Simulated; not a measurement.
Abridged output:

```
Relaxation: its limit of steps is 50 (relax.max_steps)
Pseudopotential: Hf, paw, valence charge 26
Pseudopotential: B, paw, valence charge 3
Crystal: 3 atoms, lattice volume = 29.307 Å³
Basis set: ecut = 420 eV, 563 PW (Γ), exchange–correlation on 48×48×48 points (8 copies of the dense FFT grid, shifted against one another)
Bands: 20, of which v1, the nominal top of the filled ones, is band 16 counted from 1 (15 counted from 0)
Symmetry: 24 space group operations
k-points: 432 of 7497
Functional: x = pbe(κ = 0.804, μ = 0.2195149727645171), c = pbe(β = 0.06672455060314922)
SCF iter   1: F=—  HF=-16036.210231 eV  |F-HF|=—  |Δ(HF+E_count)|=         —  Δρ=1.61e-3  dr2=9.92e-4  ethr=1.77e-3  ⟨swp⟩=4.0  Hψ=33509  notcnv=0
SCF iter   2: F=—  HF=-16036.209971 eV  |F-HF|=—  |Δ(HF+E_count)|=   2.60e-4  Δρ=9.35e-4  dr2=4.19e-4  ethr=3.10e-6  ⟨swp⟩=2.6  Hψ=18537  notcnv=0
SCF 1 converged in 7 iterations: F = -16036.209829 eV  dr2 = 2.17e-11
relax step   1: F+E_penalty+E_count = -16036.20982918 eV  Δ(F+E_penalty+E_count) = +0.000e0 eV  max|allowed force component| = 3.084e-17 eV/Å  Δτ_max = 0.0000 Å  (7 SCF iters, accepted)
SCF converged after 7 iterations
Free energy (F): -16036.209829 eV
Internal energy: -16036.201125 eV  (E = F + TS)
E sigma→0 (E₀):  -16036.205477 eV
Entropy (-TS):   -0.008705 eV (-2.902 meV/atom)
Fermi energy:    20.853699 eV
--- Forces (eV/Å), atoms counted from 1 ---
  atom   1  Hf    -0.00000000    -0.00000000     0.00000000
  atom   2  B     -0.00000000     0.00000000     0.00000000
  atom   3  B      0.00000000     0.00000000     0.00000000
--- Stress (GPa, compression-positive) ---
        5.199419      -0.000000       0.000000
        0.000000       5.199419       0.000000
        0.000000       0.000000       4.583847
  P = ⅓ Tr σ = 4.9942 GPa (49.942 kbar)
--- Relaxed structure (1 steps of the walk, 1 accepted, 0 SCFs on fresh bases) ---
  atoms:
    - { symbol: Hf, position: [0.0, 0.0, 0.0] }
    - { symbol: B, position: [0.3333333333333333, 0.6666666666666666, 0.49999999999999994] }
    - { symbol: B, position: [0.6666666666666666, 0.3333333333333333, 0.49999999999999994] }
```

What was computed, and what are the main results?

HfB2, 3 atoms in the cell, with Kohn–Sham DFT with the PBE functional, run with PAW and 420 eV plane waves, no spin-orbit coupling. The last SCF converged to F = -16036.209829 eV, or -5345.4033 eV per atom, at a pressure of 4.99 GPa. The total energy compares only with runs of the same code, potentials and settings.

The cells carry an imposed strain or load. Whether these cells are dynamically stable was not tested. All final runs are without spin polarisation. The cell was made from HfB2 (space group P6/mmm, No. 191) by this change: isotropic strain −0.64 %.

Keys are those of the program.
